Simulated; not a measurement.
Ge in a hypothetical structure, not the diamond structure of real germanium (Fd-3m, No. 227, 4 atoms in the primitive cell, on the 16d sites, which form corner-sharing tetrahedra; start COD 1563565): properties by level of theory. The lattice constant is that of the conventional cubic cell.

| level (code) | lattice constant a (Å) | cohesive energy (eV/atom) |
|---|---|---|
| LDA | 7.421 | 3.97 |
| PBE | 7.617 | 3.15 |
| PBEsol | 7.490 | 3.56 |
| PBE-D3(BJ) | 7.526 | 3.38 |

Caveats: the relaxation could not lower the start's symmetry, so the cell can be a saddle point above a distorted one (LDA, PBE, PBEsol, PBE-D3(BJ)). The program's density-functional and Hartree–Fock values are scalar-relativistic unless marked +SOC, with PAW data made under PBE.

Free atoms are spin-polarised, in the lowest state found; at levels without +SOC their spin–orbit coupling is left out.

The computed numbers hold no vibrational or temperature effects.

The program is a first-principles code.
